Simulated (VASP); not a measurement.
**InSb: transverse stress against strain**

InSb (zinc blende, F-43m, 34.620 Å³/atom and stress up to 0.05 GPa in the relaxed cell, cube axes along x, y and z) under an equal strain ε along x and y, with z held. PBEsol in VASP (plane waves, PAW), 480 eV, 8×8×8 Γ-centred mesh, Methfessel-Paxton smearing 0.10 eV; ions are relaxed, or left where forces stay under 0.02 eV/Å, within the symmetry of each cell. Stress is positive for a compressed cell.

Here s stands for strain and y for stress zz.

| strain (%) | stress zz (GPa) |
|---|---|
| -1.50 | 1.18 |
| -1.00 | 0.78 |
| -0.50 | 0.40 |
| 0.00 | 0.05 |
| 0.50 | -0.28 |
| 1.00 | -0.59 |
| 1.50 | -0.88 |
| 3.00 | ? |

Fit y of the 7 rows that show it with a straight line. Means: s 0, y 0.094. About the means, the sum of products is -4.8000 and the sum of squares of s is 7.0000; the slope is their ratio. Least squares gives y = 0.094 - 0.6857·s. Residuals (row less fit): 0.057, 0.000, -0.037, -0.044, -0.031, 0.002, 0.055; standard error 0.046 (degrees of freedom: 5). The slope gives the elastic constant 2C12 = 69 ± 2 GPa (± standard error of the fit, which holds the terms cut off).

### Question
Estimate the missing y (s = 3.00); what did the run itself give?

### Answer
y = 0.094 - 0.6857 × 3.0 = -1.963 GPa. The calculation gives -1.65 GPa, 0.313 GPa above the prediction (11.1 % of the range of y in the table). The row lies outside the fitted rows, so this is an extrapolation. From the scatter of the fitted rows alone, a prediction at this place has a standard error of 0.072 GPa, so the miss is 4.3 times that.

A polynomial of degree 2 through the 12 other runs of the series gives -1.63 there, so most of the miss is curvature that the fit leaves out. This level leaves no gap over 0.05 eV at strain -1.50, -1.00, -0.50, 0.00, 0.50, 1.00 %. Spin-orbit coupling is left out, which can shift these values for the heavy elements here. Rows are the converged runs of the series near zero and its far end, less any whose ions stayed unrelaxed beside relaxed ones; series whose fitted rows scatter by over a few per cent of the range, as at a crossing or softening among them, aren't shown in this form. Most that stay on the fit to the last digits aren't either.
